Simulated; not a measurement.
Start from Cu in the fcc (Cu type) structure (space group Fm-3m, No. 225; a = 3.5768 Å; relaxed with 0.1 eV smearing). Axes: x, y, z lie along the cube axes.

Method: DFT with r2SCAN, PAW potentials and a 500 eV plane-wave cutoff, without spin-orbit coupling.

Strains are applied to the cell and any free atomic positions relax; under biaxial strain the out-of-plane vector relaxes too.

One change was made to it. Results:

```csv
quantity,base,after
energy relative to the base (free energy F),0 meV/atom,+0.4 meV/atom
```

Problem. Which change produced these results?
(A) biaxial strain −1.67 %, plane normal [111], relaxed out of plane
(B) biaxial strain −2.50 %, plane normal [111], relaxed out of plane
(C) biaxial strain −0.42 %, plane normal [111], relaxed out of plane
(D) biaxial strain −0.83 %, plane normal [111], relaxed out of plane

Solution. C, biaxial strain −0.42 %, plane normal [111], relaxed out of plane. For comparison, the energy relative to the base in the other runs: biaxial strain −1.67 %, plane normal [111], relaxed out of plane gives +6.8 meV/atom; biaxial strain −2.50 %, plane normal [111], relaxed out of plane gives +16 meV/atom; biaxial strain −0.83 %, plane normal [111], relaxed out of plane gives +1.6 meV/atom.

Stability against distortions was not tested. All final runs are without spin polarisation.
